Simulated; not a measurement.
Here is the system:

```
CELL_PARAMETERS angstrom
     -2.76488     4.94591     2.77276
      2.76488    -4.94591     2.77276
      2.76488     4.94591    -2.77276
ATOMIC_POSITIONS crystal
  S  0.88466 0.79161 0.67627
  S  0.38466 0.70839 0.09305
  S  0.61534 0.29161 0.90695
  S  0.11534 0.20839 0.32373
  Si 0.75000 0.75000 0.00000
  Si 0.25000 0.25000 0.00000
```

No spin polarisation.

Computed with r2SCAN, spin-orbit coupling left out. Settings: 8×8×8 k-points, 0.05 eV Fermi–Dirac smearing.

Task: What is the computed stress (xx, yy, zz, yz, xz, xy; compression positive)?

Result: (0.44, 0.33, -0.05, 0.00, 0.00, 0.00) GPa.

Task: Estimate the band gap.

Result: 3.20 eV.

The cells carry an imposed strain or load. Whether these cells are dynamically stable was not tested. The cell was made from SiS$_{2}$ (space group Ibam, No. 72; made of chains) by this change: uniaxial strain ε_xx = −4.71 %. No dispersion term is included, though the crystal is made of layers, chains or molecules, so its spacings can come out too wide.
